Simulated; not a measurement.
Base system: InAgTe$_{2}$ in the chalcopyrite structure (space group I-42d, No. 122; a = 6.569 Å, c = 13.003 Å). Axes: x, y, z lie along a, b, c of the conventional cell.

The values are results of PBE, scalar-relativistic without spin-orbit coupling, not measurements.

For the base:

```
Quantity                            Value
-----------------------------  ----------
Pressure                        -0.01 GPa
Shortest interatomic distance  5.317 bohr
```

The change: the cell is compressed by 5.48 % along y with no lateral relaxation; the atoms relax in the strained cell.

**Question.** How does this affect the energy relative to the base, pressure, largest internal atomic displacement and shortest interatomic distance?

**Answer.** The energy grows by 16 meV/atom; the pressure (mean of the normal stresses, compression positive) goes up by 2.33 GPa (-0.01 GPa → 2.32 GPa); the largest internal atomic displacement is 0.033 Å; the shortest interatomic distance drops by 0.112 bohr (5.317 bohr → 5.205 bohr).

Whether these cells are dynamically stable was not tested.
